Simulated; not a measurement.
Consider SiC in the wurtzite structure (space group P6_3mc, No. 186; a = 3.092 Å, c = 5.074 Å).

(Cell as relaxed with PBE.)

Levels (PAW): PBE (420 eV, no spin-orbit coupling); r2SCAN (500 eV, no spin-orbit coupling).

Each level relaxes its own structure.

```json
[
 {"base": "volume per atom", "PBE": "10.50 Å³", "r2SCAN": "10.34 Å³"},
 {"base": "lattice parameter a", "PBE": "3.092 Å", "r2SCAN": "3.075 Å"},
 {"base": "band gap", "PBE": "2.31 eV", "r2SCAN": "2.65 eV"}
]
```

Now apply this change: every C is replaced by N, then cell and atoms are relaxed.

| quantity | PBE | r2SCAN |
|---|---|---|
| lattice parameter a | 2.837 Å | ? |
| c/a ratio | 2.000 | ? |
| band gap | zero | ? |

Task: Predict the r2SCAN column.

Result: 
- lattice parameter a, r2SCAN: 2.812 Å
- c/a ratio, r2SCAN: 1.995
- band gap, r2SCAN: zero

PBE's lattice parameter a lies 0.025 Å above r2SCAN's (0.9 %); PBE's c/a ratio lies 0.005 above r2SCAN's; the two agree on the band gap. Neither level is exact; r2SCAN is the comparison here, not a measurement.

Stability against distortions was not tested. As relaxed here, SiN is a hypothetical phase, not in the database extracts checked. All final runs are without spin polarisation. On relaxing, SiN's cell stretched markedly along c, but it kept the space group P6_3mc and four neighbours around each atom.
